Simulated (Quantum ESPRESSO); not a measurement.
A short convergence ladder for the (001) slab of MoSi2 (cut from a parent of space group no. 139; 6 atoms in the cell)

```
CELL_PARAMETERS angstrom
      3.19395     0.00000     0.00000
      0.00000     3.19395     0.00000
      0.00000     0.00000    20.48291
ATOMIC_POSITIONS crystal
  Si 0.50000 0.50000 0.65825
  Si 0.00000 0.00000 0.34175
  Mo 0.00000 0.00000 0.59533
  Si 0.00000 0.00000 0.46759
  Si 0.50000 0.50000 0.53241
  Mo 0.50000 0.50000 0.40466
```

Base method: PBE, PseudoDojo standard norm-conserving (PBE) pseudopotentials (plane waves; Quantum ESPRESSO).

Base settings: ecutwfc = 80 Ry; occupations = smearing; smearing = gaussian; degauss = 0.0073499 Ry; mixing_mode = local-TF; potentials = {Si: Si.upf, Mo: Mo.upf}; K_POINTS = automatic 5 5 1 0 0 0; conv_thr = 1e-11 Ry; mixing_beta = 0.2.

**The vacuum**

The mesh stays at the base's, so the ladder's end is converged at best in this setting alone.

Only quantities that move along the ladder and can be compared are tabulated.

```csv
vacuum between outermost atoms (Å),free energy less the last step's (meV/atom),largest difference of a force vector from the last step's (eV/Å)
3.0,-67.99,0.903
5.0,-3.82,0.054
14.0,0.01,0.000
30.0,0.00,0.000
```

Smallest vacuum between outermost atoms (Å) that holds the free energy within 0.5 meV/atom of the last step, with all finer ones: 14.0; the step before is off by 3.8 meV/atom.

Smallest vacuum between outermost atoms (Å) that holds the forces within 0.01 eV/Å of the last step, with all finer ones: 14.0; the step before is off by 0.054 eV/Å.

On the base run: the starting cell has typed, rounded lattice constants, without a prior relaxation at this level. The slab is cut from that crystal, and its faces are unrelaxed. Its lattice was rescaled by up to half a per cent. Spin polarisation is off. Without a gap this mesh is coarse (it stands for a supercell whose shortest in-plane vector is 16 Å).
